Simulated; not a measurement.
A calculation on TeO₂ (Pbca, No. 61) returned cohesive energy 3.87 eV/atom, band gap 2.31 eV.

**Question.** Which level of theory produced these numbers?
A. PBE
B. r²SCAN
C. LDA
D. HSE06

**Answer.** A, PBE

The others give: LDA 4.92 eV/atom, 2.01 eV; HSE06 3.49 eV/atom, 3.61 eV; r²SCAN 3.71 eV/atom, 2.70 eV.

Unless a cell is named, each level is at its own relaxed cell (HSE06 16.59, LDA 14.31, PBE 16.75, r²SCAN 15.93 Å³/atom).

Spin–orbit coupling is included only where a level's name says +SOC; with heavier elements it mostly lowers gaps and can invert bands. Density-functional gaps are differences of (generalised) Kohn–Sham levels.

The program's density-functional and Hartree–Fock values are scalar-relativistic unless marked +SOC, with PAW data made under PBE.
